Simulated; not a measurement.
Consider Cr2C (space group P-3m1, No. 164; a = 2.797 Å, c = 4.215 Å; non-magnetic; a cell from a computed database, its experimental status unchecked).

Calculations: PBEsol, spin-orbit coupling left out.

Before the change:

| Item | Value |
|---|---|
| Lattice parameter a | 2.797 Å |

Modification: the run starts spin-polarised, with antiparallel moments, in a 6-atom cell (cell doubled with q = (0, 1/2, 0) in the reciprocal basis of the base), and the cell is relaxed again.

Starting cell:

```xyz
6
Lattice="-2.7973 0.0000 0.0000 0.0000 0.0000 -4.2146 0.0000 -4.8451 0.0000" Properties=species:S:1:pos:R:3 pbc="T T T"
Cr    -1.3987    -4.0376    -3.1737
Cr     0.0000    -1.6150    -3.1737
Cr     0.0000    -3.2301    -1.0409
Cr    -1.3987    -0.8075    -1.0409
C      0.0000     0.0000    -2.1073
C     -1.3987    -2.4226    -2.1073
```

Task: How does this affect the lattice parameter a?

Result: The lattice parameter a stays 2.797 Å.

Whether these cells are dynamically stable was not tested. Starting moments died away, wholly or in part, for both the doubled cell and the base, each started spin-polarised; another magnetic solution may exist. All final runs are non-magnetic, without spin polarisation.
